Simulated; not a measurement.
Consider PbTiO₃ in the cubic perovskite structure (space group Pm-3m, No. 221; a = 3.936 Å).

Structures relaxed with plane-wave PAW DFT at the r2SCAN level (unnamed code 500 eV), no spin-orbit coupling, earlier PAW set.

Base:

Simulated powder pattern, Cu Kα1, λ = 1.54056 Å (kinematic, ideal powder, no thermal factors, no anomalous dispersion; the 8 strongest lines at most, above 2 %, up to 2θ = 90°):

```
2θ (°)  I/Imax (%)    hkl
------  ----------  -----
22.57           40  (100)
32.14          100  (110)
39.63           29  (111)
46.09           30  (200)
51.91           21  (210)
57.30           40  (211)
67.23           18  (220)
76.48           18  (310)
```

After one change:

Simulated powder pattern, Cu Kα1, λ = 1.54056 Å (kinematic, ideal powder, no thermal factors, no anomalous dispersion; the 8 strongest lines at most, above 2 %, up to 2θ = 90°):

```json
[
 {"2θ (°)": "22.82", "I/Imax (%)": "40"},
 {"2θ (°)": "32.49", "I/Imax (%)": "100"},
 {"2θ (°)": "40.07", "I/Imax (%)": "29"},
 {"2θ (°)": "46.61", "I/Imax (%)": "29"},
 {"2θ (°)": "52.50", "I/Imax (%)": "21"},
 {"2θ (°)": "57.96", "I/Imax (%)": "40"},
 {"2θ (°)": "68.04", "I/Imax (%)": "18"},
 {"2θ (°)": "77.44", "I/Imax (%)": "17"}
]
```

**Question.** Name the change that was made.
A. isotropic strain −1.05 %
B. isotropic strain −0.68 %
C. isotropic strain +0.43 %
D. isotropic strain +1.20 %

**Answer.** A, isotropic strain −1.05 %. Its volume per atom is 11.81 Å³ against 12.19 Å³, and its space group is Pm-3m (No. 221).

No phonon test of stability was made. The final runs are not spin-polarised. Many cubic perovskites are stable only at high temperature; tilts and polar distortions were not tested. This is not the structure that PbTiO3 has at room temperature and ambient pressure.
